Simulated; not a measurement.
Consider InAs in the zinc blende structure (space group F-43m, No. 216; a = 6.186 Å).

Structures relaxed with PBE, PAW, 420 eV (no spin-orbit coupling).

Base:

Simulated powder pattern, Cu Kα1, λ = 1.54056 Å (kinematic, ideal powder, no thermal factors, no anomalous dispersion; the 8 strongest lines at most, above 2 %, up to 2θ = 90°):

| 2θ (°) | I/Imax (%) | hkl |
|---|---|---|
| 24.91 | 100 | (111) |
| 41.24 | 75 | (220) |
| 48.78 | 47 | (311) |
| 59.74 | 12 | (400) |
| 65.74 | 19 | (331) |
| 75.18 | 24 | (422) |
| 80.63 | 14 | (511) |
| 89.55 | 8.0 | (440) |

One thing is altered: every lattice vector is stretched by 3.00 %, atoms relaxed at fixed cell.

Q: Where do the lines fall after the change?

A: 
Simulated powder pattern, Cu Kα1, λ = 1.54056 Å (kinematic, ideal powder, no thermal factors, no anomalous dispersion; the 8 strongest lines at most, above 2 %, up to 2θ = 90°):

```
2θ (°)  d (Å)  I/Imax (%)    hkl
------  -----  ----------  -----
24.17   3.679         100  (111)
39.99   2.253          76  (220)
47.27   1.921          48  (311)
57.83   1.593          13  (400)
63.60   1.462          19  (331)
72.63   1.301          25  (422)
77.83   1.226          14  (333)
86.29   1.126         8.0  (440)
```

The indices refer to the base's conventional cell; one index is shown for lines that coincide.

The cells carry an imposed strain or load. Stability against distortions was not tested. All final runs are without spin polarisation.
